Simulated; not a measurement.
A periodic model of molten Al₂₈O₄₄Hf: The frame is taken from the liquid, at a set temperature of 3000 K (mean kinetic temperature of the stretch 3001 K), run with the CHGNet potential and a short-range wall. O atoms were pushed apart under 1.9 Å during the dynamics, to hinder bonds among them. The volume is set by the preparation, not predicted. It is a model cell: composition and starting density were chosen by hand, and all elements were melted together. The stretch lasted under a few ps.

```xyz
73
Lattice="9.2930 0.0000 0.0000 0.0000 9.2930 0.0000 0.0000 0.0000 9.2930" Properties=species:S:1:pos:R:3 pbc="T T T"
Al     8.1287     3.6508     3.0225
Al     0.5185     5.9935     2.3600
Al     7.2310     1.2745     0.8034
Al     5.4404     2.1872     2.4250
Al     3.9766     1.1401     7.0774
Al     8.8367     8.4419     0.1762
Al     3.4852     7.9520     7.8101
Al     7.1141     0.4453     6.6629
Al     7.2488     6.2054     7.9512
Al     3.6188     6.2896     0.6507
Al     8.2003     8.6698     3.5304
Al     5.6939     8.9452     0.5020
Al     2.2125     3.7469     7.8562
Al     0.6336     4.1625     5.1032
Al     4.4345     7.5475     2.9992
Al     6.7394     3.5034     5.7948
Al     8.2367     3.9645     0.3962
Al     8.6927     6.6991     5.5503
Al     4.7221     6.1125     5.2346
Al     5.2749     0.7715     4.5137
Al     6.2096     5.7331     1.0891
Al     5.1589     4.0972     7.5066
Al     0.7120     6.4981     8.6429
Al     3.1002     4.2993     2.7870
Al     2.1468     6.9676     5.1853
Al     0.2265     2.1217     7.9086
Al     2.4866     0.0484     3.5397
Al     1.0292     0.1238     6.0531
O      4.6759     5.2713     1.9236
O      2.6487     9.1810     6.8587
O      5.7626     7.1618     4.2607
O      7.0570     9.2390     8.5420
O      0.5299     0.5849     4.3162
O      2.3133     7.2516     9.0856
O      4.3698     9.0194     8.6553
O      8.3640     6.8676     3.6035
O      5.3894     1.4476     1.0745
O      0.9744     5.6932     5.2180
O      7.1969     0.0923     4.7871
O      8.8446     5.3823     7.3009
O      0.9572     3.1826     6.7082
O      3.6017     3.2399     6.7003
O      7.3326     4.8512     2.2730
O      0.6482     7.8487     5.6627
O      7.7524     9.0668     1.5337
O      1.7331     0.4568     2.0320
O      3.5491     7.0687     6.1435
O      6.5599     4.8453     8.6785
O      3.8276     4.8220     8.6211
O      8.9451     0.8680     7.0012
O      2.1800     1.9681     8.6577
O      0.0933     7.0755     1.1551
O      6.9914     7.0572     0.0667
O      3.4517     2.5739     2.3422
O      7.1611     7.0580     6.3035
O      9.1269     7.8135     8.0873
O      4.8017     7.5700     1.3431
O      5.5720     2.6043     4.1715
O      2.2192     5.6462     1.9893
O      3.0371     5.1965     4.5783
O      0.4026     3.7633     1.4828
O      4.9519     0.0661     6.1035
O      6.0473     2.2137     6.8592
O      0.1771     0.9305     0.0819
O      8.2031     3.7366     5.2711
O      5.8351     5.0794     6.0937
O      2.5590     7.7912     3.3625
O      0.7395     3.9106     3.5230
O      4.1363     0.2913     2.9756
O      0.7668     4.4619     8.8127
O      7.2492     2.4208     2.4601
O      7.9353     2.2789     8.7699
Hf     1.6122     2.0093     1.1396
```

These are PBE, scalar-relativistic without spin-orbit coupling (plane waves to 420 eV, PAW) values and carry that method's errors. Sampling: the zone centre alone; Fermi-Dirac width 0.1 eV; no spin polarisation.

**Question.** What static pressure (without the ions' kinetic part) does the frame have on this sampling and cutoff?

**Answer.** 83.4 kbar

**Question.** Give the DFT forces beside those of the CHGNet potential, and the mean absolute difference of the components.

**Answer.** 
```tsv
atom	Fx	Fy	Fz	Fx CHGNet	Fy CHGNet	Fz CHGNet
Al1	6.07	-0.06	4.14	5.58	-0.09	3.93
Al2	-0.07	-1.05	1.94	-0.11	-1.11	1.80
Al3	3.94	2.74	-1.89	3.67	2.56	-1.33
Al4	-2.85	5.06	6.50	-2.83	4.47	6.37
Al5	-0.50	1.68	1.34	-0.35	1.61	1.03
Al6	-2.88	5.30	5.02	-2.95	5.26	5.00
Al7	-3.19	-1.68	-2.62	-2.84	-2.08	-2.60
Al8	0.44	-0.98	1.42	0.26	-1.12	1.16
Al9	3.77	2.66	-6.15	3.21	2.65	-6.17
Al10	-2.81	-2.92	1.34	-2.02	-2.54	1.23
Al11	1.20	0.63	-0.56	0.98	0.46	-0.56
Al12	-0.78	-2.38	-2.24	-0.82	-2.15	-1.88
Al13	1.76	-0.23	-0.07	1.31	-0.17	-0.35
Al14	-0.70	-5.27	5.79	-0.64	-4.93	5.78
Al15	-0.09	0.51	2.66	0.18	0.74	2.54
Al16	-4.27	-1.81	-1.27	-4.21	-1.42	-1.02
Al17	1.65	-1.01	-2.08	1.46	-0.77	-1.57
Al18	-0.98	-1.92	0.51	-1.17	-1.77	0.35
Al19	-0.27	-0.76	-0.83	-0.19	-0.60	-0.69
Al20	1.64	-0.73	0.91	1.35	-0.74	0.68
Al21	0.72	0.37	1.44	0.80	0.20	1.07
Al22	-3.28	-0.55	1.42	-2.91	-0.07	1.00
Al23	0.05	-3.34	0.05	0.28	-3.49	0.45
Al24	0.38	1.66	1.91	0.34	1.15	1.66
Al25	-0.92	-2.07	-2.82	-0.94	-1.95	-2.47
Al26	-0.19	-0.45	1.79	0.30	-0.20	1.40
Al27	-4.13	7.05	-1.45	-3.57	6.84	-1.20
Al28	-2.25	2.32	0.42	-2.06	2.38	0.43
O29	-0.19	-0.31	-0.46	-0.37	-0.15	-0.44
O30	-2.67	2.75	-1.09	-2.63	2.34	-0.61
O31	-4.01	0.07	-2.72	-4.36	-0.12	-2.70
O32	-1.84	2.04	0.09	-2.05	1.64	0.01
O33	2.07	-0.48	-0.06	1.82	-0.66	-0.32
O34	2.51	-0.88	-1.84	2.24	-0.76	-1.75
O35	1.26	2.51	0.02	1.40	2.77	0.41
O36	2.21	0.58	0.57	2.55	0.57	0.61
O37	2.35	-4.89	-7.14	2.52	-4.95	-7.04
O38	-1.44	4.05	0.81	-1.34	4.71	0.80
O39	-1.73	1.67	-0.24	-1.52	1.94	0.16
O40	-1.81	2.33	0.40	-1.71	2.54	0.28
O41	0.76	0.15	-1.87	0.66	-0.16	-1.73
O42	1.51	-1.97	1.55	1.54	-1.93	1.61
O43	-1.21	3.36	-4.42	-1.22	3.18	-4.64
O44	1.82	0.17	0.23	1.75	-0.15	0.17
O45	-1.49	-0.39	4.29	-1.28	-0.25	3.92
O46	0.33	-2.40	1.28	0.02	-1.56	0.95
O47	1.32	-0.22	3.02	1.17	-0.23	2.72
O48	-1.59	-4.16	2.06	-1.46	-4.20	2.12
O49	-0.27	1.14	0.03	-0.47	0.77	0.17
O50	-0.98	-2.14	-4.28	-0.67	-2.26	-4.62
O51	2.05	2.09	-3.94	1.86	2.04	-3.72
O52	0.67	-1.02	-1.44	0.67	-1.19	-1.50
O53	-2.05	-0.43	3.55	-1.84	-0.24	3.55
O54	-0.17	2.81	-0.09	-0.21	2.98	0.04
O55	-0.04	0.97	1.88	0.51	0.96	1.87
O56	1.85	-2.11	-5.72	1.63	-2.21	-5.82
O57	0.52	0.17	-1.53	0.36	0.22	-1.71
O58	-0.56	-1.57	1.12	-0.33	-1.31	1.42
O59	0.92	-0.29	-1.20	1.01	-0.07	-1.20
O60	4.42	0.04	-1.99	4.08	0.26	-1.93
O61	-3.67	-1.36	-0.62	-3.53	-1.57	0.30
O62	1.31	1.25	-1.14	1.50	1.35	-1.28
O63	0.58	1.55	0.10	0.57	1.32	0.08
O64	1.47	-1.40	2.28	1.08	-1.06	2.15
O65	2.30	0.47	-3.80	2.14	0.21	-3.56
O66	-0.46	-3.47	1.55	-0.72	-3.70	1.40
O67	1.33	-7.78	2.60	1.14	-7.89	2.38
O68	-0.35	-0.63	-2.17	-0.71	-0.97	-3.00
O69	4.25	-0.22	3.46	3.98	-0.33	3.11
O70	1.86	1.34	-0.31	1.91	1.53	0.00
O71	-1.19	-4.41	-3.47	-0.78	-4.23	-3.27
O72	-2.23	6.49	1.67	-1.77	5.98	1.93
Hf73	-1.18	1.77	2.37	-1.21	1.74	2.65
```
(forces in eV/Å)
Mean absolute difference 0.212 eV/Å against an r.m.s. DFT component of 2.45 eV/Å.
